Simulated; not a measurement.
**NbP, element substitutions**

Take NbP (space group I4_1md, No. 109) as the base.

```xyz
4
Lattice="-1.6735 1.6735 5.7134 1.6735 -1.6735 5.7134 1.6735 1.6735 -5.7134" Properties=species:S:1:pos:R:3 pbc="T T T"
Nb     0.0000     0.0000    11.4185
Nb     0.0000     1.6735     2.8484
P      0.0000     0.0000     4.7618
P      1.6735     0.0000     1.9051
```

Each row replaces one element on all its sites; cell and atoms are relaxed.

Levels (PAW): PBE (420 eV, no SOC); PBEsol (420 eV, no spin-orbit coupling).

The base cell above is that of PBE; each level relaxes its own structures.

```csv
case,"volume per atom, PBE","volume per atom, PBEsol"
P → Pd,16.59 Å³,15.95 Å³
P → C,11.59 Å³,?
P → Ru,17.26 Å³,?
P → Au,17.84 Å³,17.15 Å³
```

Complete the table.


- P → C, volume per atom, PBEsol: 11.31 Å³
- P → Ru, volume per atom, PBEsol: 16.65 Å³

PBE lies above PBEsol in every row, by 0.28 Å³ to 0.70 Å³. They put the cases in the same order.

Swap products start from the parent's structure and symmetry; they can be hypothetical, and stability was not tested. Run without spin polarisation: NbPd, NbC, NbRu and NbAu. The base has the NbAs-type structure in which NbP is known. NbPd, NbRu and NbAu changed shape or symmetry markedly on relaxing and may have left the parent's structure type.
